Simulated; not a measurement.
# What biaxial strain −3.00 %, plane normal [001], relaxed out of plane does to KBr

Start from KBr in the rock salt structure (space group Fm-3m, No. 225; a = 6.705 Å). Axes: x, y, z lie along the cube axes.

One thing is altered: biaxial strain −3.00 %, plane normal [001], relaxed out of plane (Cartesian); in-plane vectors clamped, the third vector and the atoms free.

The values are results of plane-wave PAW DFT at the PBE level (unnamed code 420 eV), no spin-orbit coupling, not measurements. k-mesh 9×9×9 (Γ-centred); smearing 0.05 eV (Fermi–Dirac).

```tsv
quantity	base	changed	shift
volume per atom	37.69 Å³	35.83 Å³	-1.86 Å³
space group	Fm-3m (No. 225)	I4/mmm (No. 139)	–
shortest interatomic distance	3.353 Å	3.252 Å	-0.101 Å
energy relative to the base (free energy F)	0 meV/atom	+8.2 meV/atom	+8.2 meV/atom
band gap	4.31 eV	4.43 eV	+0.12 eV
gap character	direct at Γ	direct at Γ	–
electron mass	0.39 mₑ (at Γ)	0.36 mₑ out of plane, 0.39 mₑ in plane (at Γ)	–
valence-band top at Γ (three highest levels, from the VBM)	0.00, 0.00, 0.00 eV	0.00, 0.00, -0.02 eV	–
valley order (the lowest conduction-band minima on the path, energy above the VBM, named in the base's zone)	Γ 4.31 eV	Γ 4.43 eV; X along [100] 5.84 eV; X along [001] 5.89 eV	–
out-of-plane strain	–	+1.04 %	–
ratio −ε⊥/ε∥	–	0.35	–
mean in-plane stress (compression positive)	–	+1.3 GPa	–
```

Masses are band curvatures over ±0.01 Å⁻¹ around the edge. Stability against distortions was not tested. Labels are those of the standard path for the cell's own space group.
